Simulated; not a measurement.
The parent structure is ZnSiP₂ in the chalcopyrite structure (space group I-42d, No. 122; a = 5.419 Å, c = 10.539 Å).

Structures relaxed with PBE (PAW; 420 eV plane waves; no SOC).

Base:

Simulated powder pattern, Cu Kα1, λ = 1.54056 Å (kinematic, ideal powder, no thermal factors, no anomalous dispersion; the 10 strongest lines at most, above 2 %, up to 2θ = 90°):

```tsv
2θ (°)	I/Imax (%)	hkl
18.40	13	(101)
28.78	100	(112)
30.30	7.0	(103)
38.07	7.9	(211)
47.41	22	(220)
48.13	42	(204)
56.42	27	(312)
57.68	13	(116)
77.80	10	(316)
88.81	14	(424)
```

After one change:

Simulated powder pattern, Cu Kα1, λ = 1.54056 Å (kinematic, ideal powder, no thermal factors, no anomalous dispersion; the 10 strongest lines at most, above 2 %, up to 2θ = 90°):

```json
[
 {"2θ (°)": "18.32", "I/Imax (%)": "13"},
 {"2θ (°)": "28.67", "I/Imax (%)": "100"},
 {"2θ (°)": "30.17", "I/Imax (%)": "7.0"},
 {"2θ (°)": "37.91", "I/Imax (%)": "8.0"},
 {"2θ (°)": "47.21", "I/Imax (%)": "22"},
 {"2θ (°)": "47.93", "I/Imax (%)": "42"},
 {"2θ (°)": "56.17", "I/Imax (%)": "27"},
 {"2θ (°)": "57.44", "I/Imax (%)": "13"},
 {"2θ (°)": "77.44", "I/Imax (%)": "10"},
 {"2θ (°)": "88.35", "I/Imax (%)": "14"}
]
```

Problem. What was done to the base?
A) pressure 60 GPa
B) pressure 4.2 GPa
C) pressure 18 GPa
D) pressure −1 GPa

Solution. D, pressure −1 GPa. Its volume per atom is 19.58 Å³ against 19.34 Å³, and its space group is I-42d (No. 122).

Load acts through the strain it causes; cell and atoms are relaxed under it. No phonon test of stability was made. No other phases were tried under pressure.
